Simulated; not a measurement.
Abridged output:

```
Relaxation: its limit of steps is 50 (relax.max_steps)
Pseudopotential: Al, paw, valence charge 3
Pseudopotential: Co, paw, valence charge 17
Crystal: 2 atoms, lattice volume = 23.218 Å³
Basis set: ecut = 420 eV, 461 PW (Γ), exchange–correlation on 40×40×40 points (8 copies of the dense FFT grid, shifted against one another)
Bands: 14, of which v1, the nominal top of the filled ones, is band 10 counted from 1 (9 counted from 0)
Symmetry: 8 space group operations
k-points: 1221 of 8000
Functional: x = pbe(κ = 0.804, μ = 0.2195149727645171), c = pbe(β = 0.06672455060314922)
SCF iter   1: F=—  HF=-5664.853130 eV  |F-HF|=—  |Δ(HF+E_count)|=         —  Δρ=9.10e-3  dr2=1.35e-2  ethr=1.77e-3  ⟨swp⟩=4.2  Hψ=78636  notcnv=0
SCF iter   2: F=—  HF=-5664.852311 eV  |F-HF|=—  |Δ(HF+E_count)|=   8.19e-4  Δρ=4.98e-3  dr2=4.52e-3  ethr=6.73e-5  ⟨swp⟩=1.0  Hψ=26862  notcnv=0
SCF 1 converged in 7 iterations: F = -5664.851906 eV  dr2 = 1.75e-11
relax step   1: F+E_penalty+E_count = -5664.85190598 eV  Δ(F+E_penalty+E_count) = +0.000e0 eV  max|allowed force component| = 5.088e-29 eV/Å  Δτ_max = 0.0000 Å  (7 SCF iters, accepted)
SCF converged after 7 iterations
Free energy (F): -5664.851906 eV
Internal energy: -5664.822635 eV  (E = F + TS)
E sigma→0 (E₀):  -5664.837271 eV
Entropy (-TS):   -0.029271 eV (-14.635 meV/atom)
Fermi energy:    14.393751 eV
--- Forces (eV/Å), atoms counted from 1 ---
  atom   1  Al    -0.00000000     0.00000000    -0.00000000
  atom   2  Co     0.00000000     0.00000000     0.00000000
--- Stress (GPa, compression-positive) ---
        0.010910       0.000000       1.071394
        0.000000       0.014081       0.000000
        1.071394       0.000000       0.010910
  P = ⅓ Tr σ = 0.0120 GPa (0.120 kbar)
--- Relaxed structure (1 steps of the walk, 1 accepted, 0 SCFs on fresh bases) ---
  atoms:
    - { symbol: Al, position: [0.0, 0.0, 0.0] }
    - { symbol: Co, position: [0.5, 0.5, 0.5] }
```

### Question
What was computed, and what are the main results?

### Answer
AlCo, 2 atoms in the cell, with PBE (plane waves to 420 eV, PAW, spin-orbit coupling left out). The last SCF converged to F = -5664.851906 eV, or -2832.4260 eV per atom, at a pressure of 0.01 GPa. The total energy compares only with runs of the same code, potentials and settings.

The cells carry an imposed strain or load. Whether these cells are dynamically stable was not tested. The final runs are not spin-polarised. The cell was made from AlCo in the CsCl type structure (space group Pm-3m, No. 221; non-magnetic) by this change: tensor shear ε_xz = −0.38 %.

Keys are those of the program.
